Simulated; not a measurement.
Consider a periodic stack without vacuum, C49 TiSi2 (0 1 0) on Si0.75Ge0.25, ordered (0 0 1), Sb on 2 of 4 substrate sites at each interface (film strained to the substrate, started from cuts of the bulks and a machine-learned relaxation; slabs Ge8Si32Sb4 and Ti20Si40, which can lie off the formulas): substrate slab Ge8Si32Sb4, film Ti20Si40, surface cells [[-1, 1], [-1, -1]] and [[1, 2], [-2, 1]], film strained by -2.2 and -1.4 %, outermost planes GeSi/GeSi and Si/Si as cut, which need not be the usual terminations and can put a slab off its formula. Its start:

```xyz
104
Lattice="7.8244 0.0000 -0.0008 0.0003 7.8244 -0.0102 -0.3289 1.5900 30.4740" Properties=species:S:1:pos:R:3 pbc="T T T"
Ge     3.8286     3.8837     3.9771
Ge    -0.0143     7.8405     3.9169
Si     3.7780     7.8617     3.8835
Si    -0.0056     3.8848     3.9707
Sb     5.6952     1.9951     0.8834
Sb     2.4715     5.7421     0.9076
Si     1.7812     2.0185     0.9452
Si     6.0535     5.8552     1.4538
Si     5.7809     7.8178     2.6319
Si     1.8849     3.7538     2.5264
Si     1.8980     7.9438     2.3574
Si     5.8516     3.9229     2.6780
Ge     3.8718     3.9319     9.5033
Ge    -0.0658     7.8413     9.4742
Si     3.8680     7.8354     9.5162
Si    -0.0647     3.9495     9.5052
Si     3.8145     1.9086     5.3483
Si    -0.0456     5.8499     5.3177
Si     3.8554     5.9267     5.2853
Si    -0.0092     1.9675     5.3567
Ge     5.8127     1.9559     6.7265
Ge     1.9144     5.8764     6.7259
Si     1.9052     1.9562     6.7564
Si     5.8159     5.8775     6.6796
Si     5.7790     7.7949     8.0920
Si     1.8776     3.9044     8.1276
Si     1.9411     7.8539     8.1257
Si     5.8453     3.9604     8.0949
Sb     3.7469     4.1560    14.9759
Sb    -0.1151     7.4943    15.2315
Si     3.7067     8.1583    15.2149
Si    -0.0678     3.8656    15.2553
Si     3.8103     1.9655    10.9046
Si    -0.1140     5.9093    10.9090
Si     3.9013     5.9061    10.9147
Si    -0.0759     1.9962    10.8713
Ge     5.7960     2.0552    12.3047
Ge     1.8938     5.8784    12.2666
Si     1.8478     1.9360    12.2476
Si     5.7987     5.9844    12.3383
Si     5.5942     7.9467    13.7199
Si     1.6007     3.8651    13.5661
Si     1.9486     7.8706    13.6503
Si     5.9950     4.0469    13.6890
Ti     3.3258     8.3977    28.8492
Ti     6.6690     2.1883    28.7843
Ti     1.8326     3.6134    28.8057
Ti     5.2125     5.2580    28.8235
Ti     0.3121     6.8290    28.8431
Ti     4.2807     2.8881    24.7086
Ti     7.3878     4.4559    24.6826
Ti     2.6881     6.0324    24.7404
Ti     5.8199     7.5688    24.7193
Ti     1.1183     1.3265    24.6932
Si     3.4810     8.3698    24.1013
Si     6.6202     2.0965    24.0834
Si     1.9358     3.6849    24.0077
Si     5.0271     5.2392    23.9671
Si     0.3191     6.7967    24.0627
Si     4.2421     2.9054    28.6360
Si     7.5313     4.4694    29.9563
Si     2.7516     5.9442    28.6577
Si     5.7554     7.6963    29.6315
Si     1.0301     9.2393    29.8396
Si     2.6802     2.1021    26.7444
Si     5.8438     3.7041    26.7531
Si     1.1099     5.2355    26.7932
Si     4.2735     6.8261    26.8308
Si     7.3813     8.3830    26.7968
Si     5.0372     9.1342    26.8028
Si     0.3621     2.8962    26.7651
Si     3.4870     4.4573    26.7143
Si     6.6237     6.0315    26.7836
Si     1.8856     7.5981    26.7866
Ti     2.6888     2.0786    21.8626
Ti     5.8387     3.6652    21.8051
Ti     1.1212     5.2513    21.8245
Ti     4.2469     6.8239    21.8362
Ti     7.3946     8.3788    21.7697
Ti     4.9625     1.2356    17.7395
Ti     0.5338     2.9302    17.6799
Ti     3.5446     4.3758    17.8069
Ti     6.7035     5.9061    17.6807
Ti     2.0252     7.5398    17.7083
Si     2.7602     2.0800    16.6248
Si     5.9217     3.5041    16.9083
Si     1.2648     5.2643    16.7160
Si     4.3611     6.6295    16.8529
Si     7.4146     8.4052    17.8812
Si     5.0490     1.3272    22.5197
Si     0.3373     2.8943    22.4695
Si     3.4742     4.4473    22.3708
Si     6.6092     6.0377    22.4218
Si     1.9068     7.5779    22.5296
Si     3.5066     8.3394    19.7616
Si     6.6326     2.1279    19.6953
Si     1.9523     3.6554    19.7871
Si     5.0985     5.2211    19.7509
Si     0.4040     6.7784    19.7253
Si     4.2892     2.8338    19.7911
Si     7.4471     4.4149    19.7107
Si     2.7455     5.9763    19.7683
Si     5.8523     7.5215    19.7428
Si     1.1836     1.3089    19.7615
```

The start was prepared with a machine-learned potential, and the result is one local minimum, with the in-plane cell held and forces under 0.04 eV/Å; the film can end far from its bulk form.

Level of theory: PBE (plane waves to 420 eV, PAW). Spin–orbit coupling is left out; the runs are not spin-polarised. Its k-point mesh 4×4×1, Fermi–Dirac width 0.05 eV.

### Question
Predict the relaxed interface.

### Answer
- interface area: 61.2 Å²
- period: 30.56 Å
- heights between the nearest atoms of the two slabs at the two interfaces: 1.41 and 1.41 Å
- Sb–Si contacts across the interfaces within 1.22 times the sum of covalent radii: 5, mean 2.82 Å
- Si–Si contacts across the interfaces within 1.22 times the sum of covalent radii: 5, mean 2.46 Å
- Sb–Ti contacts across the interfaces within 1.22 times the sum of covalent radii: 4, mean 2.96 Å
- Si–Ti contacts across the interfaces within 1.22 times the sum of covalent radii: 2, mean 2.70 Å
- estimate of the barrier: withheld, since the Fermi level falls at or inside a band of the host, which a slab this thin can't settle
